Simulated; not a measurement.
These are PBE with D3(BJ) dispersion (plane waves to 420 eV, PAW) values and carry that method's errors.

Host crystal: wurtzite GaN, with a band gap (PBE, scalar-relativistic without spin-orbit coupling).

Electrostatic potential energy of an electron, averaged over planes parallel to the surface, in eV from the highest filled level, for H2O on the (0001) surface of wurtzite GaN (2x2 with 3 H on 4 top atoms; a constructed slab, bottom: 3 H on 4 bottom sites), one in a cell of 36 Å², started at the site 'top H':

```
z (Å)  V (eV)
-----  ------
5.28     4.10
5.57     4.10
5.87     4.10
6.16     4.10
6.45     4.10
6.75     4.10
7.04     4.10
7.33     4.09
7.63     4.09
7.92     4.08
8.21     4.07
8.51     4.03
8.80     3.93
9.09     3.70
9.39     2.98
9.68     1.73
9.97     1.68
10.27   -1.68
10.56   -7.91
10.85  -11.03
11.15   -9.20
11.44   -6.46
11.73   -4.73
12.03   -1.75
12.32    1.39
12.61    1.72
12.91   -2.42
13.20   -8.37
13.49  -10.63
13.79   -8.37
14.08   -5.99
14.37   -4.32
14.67   -1.26
14.96    1.71
15.25    1.68
15.55   -2.82
15.84   -8.70
16.13  -10.47
16.43   -7.98
16.72   -5.72
17.01   -3.94
17.31   -0.76
17.60    1.96
17.89    1.38
18.19   -3.58
18.48   -9.17
18.77  -10.16
19.07   -7.43
19.36   -5.43
19.65   -3.49
19.95   -0.17
20.24    2.20
20.53    1.00
20.83   -4.37
21.12   -9.38
21.41   -9.68
21.71   -6.82
22.00   -4.92
22.29   -2.73
22.59    0.57
22.88    2.97
23.17    2.30
23.47    0.82
23.76    1.38
24.05    3.25
24.35    5.02
24.64    5.52
24.93    5.70
25.23    5.76
25.52    5.79
25.81    5.80
26.11    5.80
26.40    5.80
26.69    5.80
26.99    5.81
27.28    5.81
27.57    5.81
27.87    5.81
28.16    5.81
```

Set-up: 49 atoms, 13.8 Å thick at the start with caps and adatoms under the adsorbate (thin: gaps and levels are the slab's own); mesh 4x4x1; 0.01 eV smearing; dipole correction on; 23 atoms held, the rest relaxed; no symmetry held; no spin, no spin-orbit, no U. At the end it is bonded to Ga. In D3-corrected PBE it is, or lies within 0.03 eV of, the lowest of the starts that converged.

Task: The surface cell has an area of 35.88 Å². What dipole along the normal does the step between the two vacuum levels imply?

Result: the top vacuum level lies 1.71 eV above the bottom one; p = −ε₀ A ΔV (ε₀ = 0.005526 e/(V·Å)) gives -0.34 e·Å a cell.
